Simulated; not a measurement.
A computed series for SiO2: response to strain

The parent structure is SiO₂ in the rutile structure (space group P4_2/mnm, No. 136; a = 4.155 Å, c = 2.661 Å). Axes: x, y, z lie along a, b, c of the conventional cell.

Strains are applied to the cell and any free atomic positions relax.

Computed with LDA (PAW, no spin-orbit coupling).

```json
[
 {"change": "base", "band gap": "5.81 eV", "volume per atom": "7.66 Å³"},
 {"change": "uniaxial strain ε_xx = +0.60 %", "band gap": "(withheld)", "volume per atom": "7.70 Å³"},
 {"change": "uniaxial strain ε_xx = +1.20 %", "band gap": "5.64 eV", "volume per atom": "7.75 Å³"},
 {"change": "uniaxial strain ε_xx = +1.80 %", "band gap": "5.56 eV", "volume per atom": "7.80 Å³"},
 {"change": "uniaxial strain ε_xx = +2.40 %", "band gap": "5.49 eV", "volume per atom": "7.84 Å³"},
 {"change": "uniaxial strain ε_xx = +3.00 %", "band gap": "5.41 eV", "volume per atom": "7.89 Å³"}
]
```

Some entries are withheld; estimate them.


- uniaxial strain ε_xx = +0.60 %, band gap: 5.72 eV

Whether these cells are dynamically stable was not tested.
